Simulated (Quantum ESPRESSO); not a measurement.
**Worked example: self-consistent single point of InCl (Cmcm, 4 atoms in the cell) in Quantum ESPRESSO**

Computed with LDA (PZ), GBRV 1.5 ultrasoft (LDA) pseudopotentials (plane waves; Quantum ESPRESSO).

The input file:

```fortran
&control
  calculation = 'scf'
  prefix = 'InCl'
  outdir = './tmp/'
  pseudo_dir = './'
  tprnfor = .true.
  tstress = .true.
/
&system
  ibrav = 0
  nat = 4
  ntyp = 2
  ecutwfc = 40
  ecutrho = 200
  occupations = 'fixed'
  nbnd = 26
/
&electrons
  conv_thr = 1.0d-10
  mixing_beta = 0.3
/
ATOMIC_SPECIES
In   114.8180  in_lda_v1.4.uspp.F.UPF
Cl    35.4500  cl_lda_v1.4.uspp.F.UPF
ATOMIC_POSITIONS crystal
In    0.3903000000    0.6097000000    0.7500000000
In    0.6097000000    0.3903000000    0.2500000000
Cl    0.8404300000    0.1595700000    0.2500000000
Cl    0.1595700000    0.8404300000    0.7500000000
K_POINTS automatic
3 3 3  0 0 0
CELL_PARAMETERS angstrom
   2.1742520000    -6.1381730000     0.0000000000
   2.1742520000     6.1381730000     0.0000000000
   0.0000000000     0.0000000000     4.4558680000
```

Output, abridged:

```
     Message from routine setup:
     using ibrav=0 with symmetry is DISCOURAGED, use correct ibrav instead
     G-vector sticks info
     --------------------
     sticks:   dense  smooth     PW     G-vecs:    dense   smooth      PW
     Sum        1519    1211    361                38443    27403    4439

     bravais-lattice index     =            0
     lattice parameter (alat)  =      12.3057  a.u.
     unit-cell volume          =     802.6162 (a.u.)^3
     number of atoms/cell      =            4
     number of atomic types    =            2
     number of electrons       =        40.00
     number of Kohn-Sham states=           26
     kinetic-energy cutoff     =      40.0000  Ry
     charge density cutoff     =     200.0000  Ry
     scf convergence threshold =      1.0E-10
     mixing beta               =       0.3000
     number of iterations used =            8  plain     mixing
     Exchange-correlation=  SLA  PZ   NOGX NOGC
                           (   1   1   0   0   0   0   0)

     crystal axes: (cart. coord. in units of alat)
               a(1) = (   0.333890  -0.942612   0.000000 )
               a(2) = (   0.333890   0.942612   0.000000 )
               a(3) = (   0.000000   0.000000   0.684268 )

     reciprocal axes: (cart. coord. in units 2 pi/alat)
               b(1) = (  1.497498 -0.530441  0.000000 )
               b(2) = (  1.497498  0.530441 -0.000000 )
               b(3) = ( -0.000000  0.000000  1.461416 )

     ./in_lda_v1.4.uspp.F.UPF
     Pseudo is Ultrasoft + core correction, Zval = 13.0
     Using radial grid of  889 points,  6 beta functions with:
     Q(r) pseudized with  6 coefficients,  rinner =    1.400   1.400   1.400
                                                       1.400   1.400

     ./cl_lda_v1.4.uspp.F.UPF
     Pseudo is Ultrasoft + core correction, Zval =  7.0
     Using radial grid of  909 points,  6 beta functions with:
     Q(r) pseudized with  8 coefficients,  rinner =    1.300   1.300   1.300
                                                       1.300   1.300

     atomic species   valence    mass     pseudopotential
     In               13.00   114.81800     In( 1.00)
     Cl                7.00    35.45000     Cl( 1.00)

      8 Sym. Ops., with inversion, found ( 4 have fractional translation)

   Cartesian axes

     site n.     atom                  positions (alat units)
         1        In     tau(   1) = (   0.3338902   0.2068091   0.5132009  )
         2        In     tau(   2) = (   0.3338902  -0.2068091   0.1710670  )
         3        Cl     tau(   3) = (   0.3338902  -0.6417868   0.1710670  )
         4        Cl     tau(   4) = (   0.3338902   0.6417868   0.5132009  )

     number of k points=     8
                       cart. coord. in units 2pi/alat
        k(    1) = (   0.0000000   0.0000000   0.0000000), wk =   0.0740741
        k(    2) = (   0.0000000   0.0000000   0.4871387), wk =   0.1481481
        k(    3) = (   0.4991661   0.1768137   0.0000000), wk =   0.2962963
   [... 5 lines left out ...]

     Dense  grid:    38443 G-vectors     FFT dimensions: (  60,  60,  40)

     Smooth grid:    27403 G-vectors     FFT dimensions: (  50,  50,  36)

     Initial potential from superposition of free atoms

     starting charge      37.0000, renormalised to      40.0000

     negative rho (up, down):  3.312E-02 0.000E+00

     Self-consistent Calculation

     iteration #  1     ecut=    40.00 Ry     beta= 0.30
     Davidson diagonalization with overlap
     ethr =  1.00E-02,  avg # of iterations =  4.0

     negative rho (up, down):  3.164E-02 0.000E+00

     total energy              =    -332.77239495 Ry
     estimated scf accuracy    <       3.04065426 Ry

     iteration #  2     ecut=    40.00 Ry     beta= 0.30
     Davidson diagonalization with overlap
     ethr =  7.60E-03,  avg # of iterations =  2.0

     negative rho (up, down):  3.025E-02 0.000E+00

     total energy              =    -332.96653345 Ry
     estimated scf accuracy    <       0.27692188 Ry

     iteration #  3     ecut=    40.00 Ry     beta= 0.30
     Davidson diagonalization with overlap
     ethr =  6.92E-04,  avg # of iterations =  2.0

     negative rho (up, down):  2.958E-02 0.000E+00

     total energy              =    -333.00979078 Ry
     estimated scf accuracy    <       0.01502433 Ry

   [... 7 blocks of this kind left out ...]

     iteration # 11     ecut=    40.00 Ry     beta= 0.30
     Davidson diagonalization with overlap
     ethr =  1.05E-11,  avg # of iterations =  3.6

     negative rho (up, down):  2.952E-02 0.000E+00

     total energy              =    -333.01162450 Ry
     estimated scf accuracy    <          1.4E-09 Ry

     iteration # 12     ecut=    40.00 Ry     beta= 0.30
     Davidson diagonalization with overlap
     ethr =  3.43E-12,  avg # of iterations =  2.0

     negative rho (up, down):  2.952E-02 0.000E+00

     End of self-consistent calculation

          k = 0.0000 0.0000 0.0000 (  3411 PWs)   bands (ev):

   -10.2555 -10.0291  -9.0529  -9.0345  -9.0038  -8.9919  -8.9781  -8.9709
    -8.9566  -8.9522  -8.8905  -8.7424   0.0992   0.5008   0.7202   1.1719
     1.4253   1.9752   2.0556   3.7612   8.1563   8.8855   8.9093   9.6435
    10.6599  10.9031

          k = 0.0000 0.0000 0.4871 (  3457 PWs)   bands (ev):

   -10.1320 -10.0181  -9.0439  -9.0304  -9.0080  -9.0020  -8.9828  -8.9561
    -8.9554  -8.9473  -8.8962  -8.8104  -0.4088  -0.3534   0.8653   1.6143
     1.7418   2.0518   3.0592   3.8648   6.8976   7.9421   8.3764   8.8996
     9.2094  10.2267

   [... 6 blocks of this kind left out ...]

     highest occupied, lowest unoccupied level (ev):     4.2941    6.0957

!    total energy              =    -333.01162451 Ry
     estimated scf accuracy    <          4.9E-11 Ry

     The total energy is the sum of the following terms:
     one-electron contribution =    -120.62836008 Ry
     hartree contribution      =      84.48206133 Ry
     xc contribution           =     -92.91434270 Ry
     ewald contribution        =    -203.95098306 Ry

     convergence has been achieved in  12 iterations

     negative rho (up, down):  2.952E-02 0.000E+00

     Forces acting on atoms (cartesian axes, Ry/au):

     atom    1 type  1   force =     0.00000000    0.00853893   -0.00000000
     atom    2 type  1   force =     0.00000000   -0.00853893   -0.00000000
     atom    3 type  2   force =     0.00000000   -0.00027061    0.00000000
     atom    4 type  2   force =     0.00000000    0.00027061   -0.00000000

     Total force =     0.012082     Total SCF correction =     0.000044

     negative rho (up, down):  2.952E-02 0.000E+00
          total   stress  (Ry/bohr**3)                   (kbar)     P=      -34.52
  -0.00023907  -0.00000000   0.00000000          -35.17       -0.00        0.00
   0.00000000  -0.00022432   0.00000000            0.00      -33.00        0.00
   0.00000000   0.00000000  -0.00024057            0.00        0.00      -35.39

   JOB DONE.
```

The run converged in 12 iterations.

The starting cell comes from a database of computed structures (which also holds hypothetical and non-ambient phases and stackings), without a prior relaxation at this level. Its lattice was rescaled by up to half a per cent. With a pressure of about -3 GPa the cell is away from its equilibrium volume at this level.
